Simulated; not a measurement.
Si, element substitutions

Take Si in the diamond structure (space group Fd-3m, No. 227; a = 5.4703 Å) as the base.

Each row replaces one element on all its sites; cell and atoms are relaxed.

The values are results of PBE, no SOC, not measurements.

Candidates:
(a) Si → P
(b) Si → Ir
(c) Si → Al

For the base:

```
Quantity            Value
---------------  --------
Volume per atom  20.46 Å³
```

Task: Order them by volume per atom, highest first.

Result: (c) Si → Al (27.65 Å³), (b) Si → Ir (21.57 Å³), (a) Si → P (20.66 Å³)

Whether these cells are dynamically stable was not tested. As relaxed here, P, Ir and Al are hypothetical phases, not in the database extracts checked. The final runs are not spin-polarised.
